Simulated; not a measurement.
The reference is PbI$_{2}$ in the CdI2 type structure (space group P-3m1, No. 164; a = 4.5599 Å, c = 7.0539 Å).

One thing is altered: every lattice vector is stretched by 4.78 %, atoms relaxed at fixed cell.

Level of theory: r2SCAN+rVV10, PAW, 500 eV (scalar-relativistic without spin-orbit coupling).

Base, band edges from the VBM (valence, conduction): K -0.77, 4.54; H -0.15, 3.62; M -0.43, 3.18; L -0.76, 3.48; A 0.00, 2.58; Γ -0.80, 2.82 eV.

Give the band edges at the high-symmetry points of the new zone, measured from its valence-band maximum.


```json
[
 {"point": "Γ", "valence edge (eV)": "-0.45", "conduction edge (eV)": "2.69"},
 {"point": "M", "valence edge (eV)": "-0.39", "conduction edge (eV)": "3.41"},
 {"point": "K", "valence edge (eV)": "-0.27", "conduction edge (eV)": "4.73"},
 {"point": "A", "valence edge (eV)": "-0.21", "conduction edge (eV)": "2.57"},
 {"point": "L", "valence edge (eV)": "-0.45", "conduction edge (eV)": "3.66"},
 {"point": "H", "valence edge (eV)": "0.00", "conduction edge (eV)": "4.17"}
]
```

The gap is 2.57 eV, indirect, H → A.

With I and Pb present, leaving out spin-orbit coupling can change the band edges. The cells carry an imposed strain or load. No phonon test of stability was made.
